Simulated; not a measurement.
The parent structure is GaN in the wurtzite structure (space group P6_3mc, No. 186; a = 3.2186 Å, c = 5.2435 Å). Axes: x lies along a and z along c of the hexagonal cell.

Calculations: Kohn–Sham DFT with the PBE functional, run with PAW and 420 eV plane waves, no spin-orbit coupling, earlier PAW set.

Modification: uniaxial strain ε_xx = +1.26 %, all other strain components held at zero; the atoms relax in the strained cell.

Question: Predict the stress tensor and what it implies for the stiffness.

Answer: Stress of the strained cell less that of the base (GPa, compression positive):
```
  -3.96    0.00    0.00
   0.00   -1.37    0.00
   0.00    0.00   -0.96
```

Then −Δσ_ii/ε with ε = 0.0126 gives secant stiffness values (nonlinear terms included at this strain): C11 ≈ 314 GPa, C12 ≈ 109 GPa and C13 ≈ 77 GPa.

Stability against distortions was not tested.
